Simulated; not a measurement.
Starting structure for the (100) surface of rock-salt TaC, Mg on all Ta sites of the second plane (bottom of the slab: a bare face, its two planes held).

```xyz
12
Lattice="3.1647 0.0000 0.0000 0.0000 3.1647 0.0000 0.0000 0.0000 27.0000" Properties=species:S:1:pos:R:3 pbc="T T T"
C      0.0000     0.0000     8.0795
Ta     1.5824     1.5824     8.0795
C      1.5824     1.5824    10.3173
Ta     0.0000     0.0000    10.3173
C      0.0000     0.0000    12.5551
Ta     1.5824     1.5824    12.5551
C      1.5824     1.5824    14.7929
Ta     0.0000     0.0000    14.7929
C      0.0000     0.0000    16.8567
Mg     1.5824     1.5824    16.8567
C      1.5824     1.5824    18.9205
Ta     0.0000     0.0000    18.9205
```

Computed with PBE (plane waves to 420 eV, PAW).

Slab: 12 atoms, 10.8 Å thick at the start; k 12x12x1, smearing 0.1 eV, dipole-corrected; 4 atoms held, the rest relaxed; start symmetry kept, larger cells not searched; no spin, no spin-orbit, no U. Held atoms (counted from 1): 1, 2, 3, 4.

Q: Which atoms move most when this structure relaxes, how far, and what energy is gained?

A: the energy falls by 0.70 eV. In PBE it is, or lies within 0.01 eV a 1x1 cell of, the lowest of the 2 structures of its composition computed so far; larger cells were not tried. Moves over a fifth of the largest (Å, atoms counted from 1):

```tsv
atom	Δx	Δy	Δz
C11	0.00	0.00	0.44
Ta8	0.00	0.00	0.21
C9	0.00	0.00	0.21
Ta12	0.00	0.00	0.20
Mg10	0.00	0.00	0.19
```

Path of the relaxation:

```json
[
 {"step": "1", "E − E_final (eV)": "0.701", "largest force component (eV/Å)": "3.074"},
 {"step": "2", "E − E_final (eV)": "0.167", "largest force component (eV/Å)": "1.036"},
 {"step": "3", "E − E_final (eV)": "0.018", "largest force component (eV/Å)": "0.578"},
 {"step": "4", "E − E_final (eV)": "0.005", "largest force component (eV/Å)": "0.304"},
 {"step": "5", "E − E_final (eV)": "0.000", "largest force component (eV/Å)": "0.072"},
 {"step": "6", "E − E_final (eV)": "0.000", "largest force component (eV/Å)": "0.022"},
 {"step": "7", "E − E_final (eV)": "0.000", "largest force component (eV/Å)": "0.004"}
]
```
